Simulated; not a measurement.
Consider Mg in the hcp (Mg type) structure (space group P6_3/mmc, No. 194; relaxed with 0.1 eV smearing).

```yaml
crystal:
  lattice:
    - [3.17512, 0.00000, 0.00000]
    - [-1.58756, 2.74974, 0.00000]
    - [0.00000, 0.00000, 5.16281]
  atoms:
    - { symbol: Mg, position: [0.66667, 0.33333, 0.25000] }
    - { symbol: Mg, position: [0.33333, 0.66667, 0.75000] }
```

Cartesian axes are those of the cell as printed.

Method: PBEsol, no spin-orbit coupling.

It is then changed as follows: the cell is stretched by 0.50 % along x with no lateral relaxation; the atoms keep their fractional positions, with forces of 0.004 eV/Å left on them.

Task: What happens to the stress?

Result: The stress (xx, yy, zz, yz, xz, xy; compression positive) comes out as (-0.3, -0.1, -0.1, 0.0, 0.0, 0.0) GPa.

No phonon test of stability was made.
